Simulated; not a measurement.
Cost and result by functional for the surface energy, mean of two unlike faces, of the (110) surface of tetragonal CuAl2 in its 1x1 cell (cut with top plane Al, bottom plane 2 Al), outermost plane spacing 0.78 Å in the ideal cut, in the program (plane waves, PAW). Single points on the PBE structure, on one kind of machine; costs are rough ratios of the slab run's core time (references not counted) to the cheapest single point. r2SCAN's cost holds its higher cutoff (500 against 420 eV). Differences are taken against r2SCAN for comparison alone: no measured value is at hand, so the table doesn't rank accuracy.

Slab: 18 atoms, Al12Cu6, 11.5 Å thick at the start; k 9x9x1, smearing 0.1 eV, dipole-corrected; all atoms relaxed; held to the start's symmetry, so lower structures may exist; no spin, no spin-orbit, no U. These notes are the PBE run's.

```tsv
functional	relative cost	surface energy, mean of two unlike faces, (J/m²)	less r2SCAN (J/m²)
RPBE	1	0.96	-0.19
LDA	1	1.28	0.14
PBEsol	1	1.25	0.10
r2SCAN	2	1.15	0.00
PBE (the relaxed run's value)	–	1.07	-0.08
```

The values span 0.33 J/m², while the single points' costs differ by a factor of roughly 2. Differences are of unrounded values.

The program is a quantum-chemistry and plane-wave code.
